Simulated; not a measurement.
A periodic model of molten As30Te45: The frame is taken from the liquid, at a set temperature of 900 K (mean kinetic temperature of the stretch 964 K), run with the CHGNet potential and a short-range wall. The volume is set by the preparation, not predicted. It is a model cell: composition and starting density were chosen by hand, and all elements were melted together. Levels lie close to the Fermi energy in this frame, and no moments were tried. The stretch lasted under a few ps.

```
As2Te3
1.0
   13.45797     0.00000     0.00000
    0.00000    13.45797     0.00000
    0.00000     0.00000    13.45797
As Te
30 45
Cartesian
  1.90270  13.09478   6.93450
  7.54583   8.53379  10.01096
  6.25954   1.63880  12.62528
  9.57855   1.28275   7.98401
  7.33388   1.33545   7.13099
  4.39586  10.27763   9.93041
  4.49421   5.21329   2.90784
  4.19676  13.29418   9.22137
  9.25366   5.66583   2.67357
 12.26617   4.08250   4.52237
  9.70673   1.62407   1.69044
  5.44419  12.60072   7.25993
 11.19637  10.42406  11.37493
  8.00008  12.31034   7.81110
  2.36475  10.30289  12.80375
  4.40022   7.56822   9.75437
  9.21382   6.47424  13.28471
  2.44506   1.44203   8.10912
  6.61556  11.65105   4.19590
 13.09375   8.90670   0.20680
  9.82947  13.12188   4.38500
 11.86756   9.55743   6.94377
  1.50803  10.37605   3.34425
  2.08479   7.72055   0.28185
 10.84350  12.28735  12.91887
 10.54817  12.59580   1.75042
  9.76596   3.47343   4.12787
  3.67678   5.39031   0.56116
  8.94639  11.20769   5.39379
 11.72138   1.89944   3.45249
  0.72080  12.33479   1.54336
  9.24387   6.30342   7.50226
  4.56037   2.72615  11.32959
  5.09605   2.53984   1.40704
 10.54958   8.95375   0.67874
 13.09069   7.02488  11.95133
  3.38255   6.66666   6.71915
  2.37526   4.14682   3.79372
  3.90083   9.28479   4.48285
  2.25943  12.74741  12.10256
 11.35049   7.05228   5.08415
  8.91251   1.32682  11.87851
  5.23302   7.09656  12.14979
  4.52147  12.63138   1.94661
  5.99744   8.81930   8.02602
  6.81579   8.47374   3.02819
 12.91161   0.52592   8.87985
  2.93809   5.58391   9.14854
  0.03757   7.58160   6.91482
  6.92552   5.70584   4.54018
 12.20526   5.96663   2.51537
  6.31432   2.41421   9.13867
  4.73069   9.28211   1.59323
  5.04644  12.50080  12.41942
 12.28925  11.08072   4.23443
  3.05495   0.57624   3.94512
 10.65919   4.67541   0.52704
  7.85036   6.04221  10.91728
  0.14116   9.47749  10.01940
 13.08378   3.68571   6.91392
  1.44193   7.84351   3.07105
 13.12101   3.43698  10.85248
 10.19939   8.49416   9.12803
 10.80192   4.16064   8.16356
  7.62721   0.87261   3.39845
  1.83746   3.52012   0.06184
  4.26784   2.48705   6.08323
  7.15839   4.10716   0.43262
  0.41331   1.83816   2.20234
  6.46196   4.82578   7.70159
 12.63784   0.87578  12.28829
  2.12753  10.88105   8.11326
  7.83789  12.66916  13.30733
 10.08387  12.25867   9.50544
 13.04273   0.13558   6.03745
```

Method: PBE-D3(BJ), scalar-relativistic without spin-orbit coupling, PAW (unnamed code default set, large-core Te) (plane waves to 420 eV). Sampling: one k-point at (1/4, 1/4, 1/4); Fermi-Dirac width 0.1 eV; no spin polarisation. One k-point is coarse where levels lie close to the Fermi energy, as here: forces can move by some tenths of an eV/Å on a denser mesh.

Question: What static pressure (without the ions' kinetic part) does the frame have on this sampling and cutoff?

Answer: 0.28 GPa

Question: Which atoms bear the largest forces, and how large is the r.m.s. force component?

Answer: Te33 (3.39 eV/Å along [-0.82, 0.50, -0.28]), As1 (3.08 eV/Å along [0.18, -0.47, -0.87]), Te57 (2.97 eV/Å along [0.46, -0.83, -0.31]), As18 (2.90 eV/Å along [0.31, 0.80, 0.51]), As17 (2.61 eV/Å along [-0.58, 0.81, -0.10]), As5 (2.32 eV/Å along [0.16, -0.42, -0.89]), Te72 (1.95 eV/Å along [0.21, -0.80, 0.56]), As2 (1.71 eV/Å along [0.63, 0.39, 0.67]). The r.m.s. component is 0.74 eV/Å.
